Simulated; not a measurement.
The structure below was relaxed with PBE (PAW; 420 eV plane waves; no spin-orbit coupling), at pressure 5 GPa.

Space group Ia-3 (No. 206); a = 6.542 Å, b = 6.542 Å, c = 6.542 Å, α = 90.00°, β = 90.00°, γ = 90.00°

```json
[
 {"atom": "Si", "site": "16c", "symmetry": ".3.", "x": "0.1028", "y": "0.1028", "z": "0.1028"}
]
```

### Question
Write out a cell with all atoms.

### Answer
```
Si
1.0
    6.54221     0.00000     0.00000
    0.00000     6.54221     0.00000
    0.00000     0.00000     6.54221
Si
16
Direct
  0.10283   0.10283   0.10283
  0.89717   0.39717   0.10283
  0.10283   0.89717   0.39717
  0.39717   0.10283   0.89717
  0.39717   0.39717   0.39717
  0.10283   0.60283   0.89717
  0.89717   0.10283   0.60283
  0.60283   0.89717   0.10283
  0.60283   0.60283   0.60283
  0.39717   0.89717   0.60283
  0.60283   0.39717   0.89717
  0.89717   0.60283   0.39717
  0.89717   0.89717   0.89717
  0.60283   0.10283   0.39717
  0.39717   0.60283   0.10283
  0.10283   0.39717   0.60283
```
This is the conventional cell.

Load acts through the strain it causes; cell and atoms are relaxed under it. No phonon test of stability was made. No other phases were tried under pressure. The cell was made from Si (space group Ia-3, No. 206) by this change: pressure 5 GPa. This is not the structure that Si has at room temperature and ambient pressure.
